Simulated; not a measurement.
We consider LaF₃ (P6₃/mmc, No. 194, 8 atoms in the cell; start mp-8354; a measured phase of this formula has another space group), described by PBEsol (PAW).

Settings: plane-wave cutoff 500 eV, 12×12×6 k mesh (along the axes of the cell as run), gaussian smearing 0.02 eV, scalar-relativistic PAW data made under PBE.

Cell (relaxed at this level):

```
CELL_PARAMETERS angstrom
      4.12916     0.00000     0.00000
     -2.06458     3.57595     0.00000
      0.00000     0.00000     7.28738
ATOMIC_POSITIONS crystal
  La 0.66667 0.33333 0.75000
  La 0.33333 0.66667 0.25000
  F  0.33333 0.66667 0.92012
  F  0.66667 0.33333 0.07988
  F  0.66667 0.33333 0.42012
  F  0.33333 0.66667 0.57988
  F  0.00000 0.00000 0.25000
  F  0.00000 0.00000 0.75000
```

Q: Give the computed band gap.

A: 
* **band gap**: 6.03 eV (on the SCF k mesh)

Note: the relaxation could not lower the start's symmetry, so the cell can be a saddle point above a distorted one.

Spin–orbit coupling is not included.

The computed numbers hold no vibrational or temperature effects.

Cost on a shared machine: roughly 90 core-seconds.

A start named mp-… is a Materials Project structure, which need not be a measured phase.
